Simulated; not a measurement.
1T (CdI2-type) CoBr2

All values below come from RPBE (plane waves, PAW).

Run with plane-wave cutoff 520 eV, spin-polarised with parallel moments, scalar-relativistic PAW data made under PBE.

Cell: relaxed at this level.

For 1T (CdI2-type) CoBr2, the volume per atom is 32.95 Å³/atom. The lattice constant a is 3.841 Å and the c axis length is 7.738 Å.

Note: the magnetic order was assumed, not searched for or taken from measurement; for a layered or molecular solid the relaxed cell lies over 5 % above the published volume, where the minimum can be shallow; the cell comes from a level without a dispersion term, which matters for the spacing of layers, chains or molecules; the volume lies 37 % above that of the published cell.

The computed numbers hold no vibrational or temperature effects.

Cost on a shared machine: very roughly 50 core-minutes.
